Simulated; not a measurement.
Consider PtS$_{2}$ in the CdI2 type structure (space group P-3m1, No. 164; layered; relaxed with 0.1 eV smearing).

```
PtS2
1.0
    3.55953     0.00000     0.00000
   -1.77976     3.08264     0.00000
    0.00000     0.00000     4.38247
Pt S
1 2
Direct
  0.00000   0.00000   0.00000
  0.33333   0.66667   0.27136
  0.66667   0.33333   0.72864
```

Cartesian axes are those of the cell as printed.

All numbers come from PBEsol-D3(BJ), no SOC. This level pulls the layers far too close together: the c axis is much shorter than the measured one, and the cell is metallic, whereas real bulk PtS$_{2}$ is a semiconductor.

The change: the cell is compressed by 2.00 % along z with no lateral relaxation; the atoms relax in the strained cell.

Question: Predict the stress tensor and what it implies for the stiffness.

Answer: Stress of the strained cell less that of the base (GPa, compression positive):
```
    1.1     0.0     0.0
    0.0     1.1     0.0
    0.0     0.0     1.9
```

Then −Δσ_ii/ε with ε = -0.0200 gives secant stiffness values (nonlinear terms included at this strain): C33 ≈ 97 GPa, C13 ≈ 54 GPa and C23 ≈ 54 GPa. They belong to this collapsed cell and shouldn't be taken for those of real PtS$_{2}$, whose layers lie further apart.

Whether these cells are dynamically stable was not tested. The final runs are not spin-polarised.
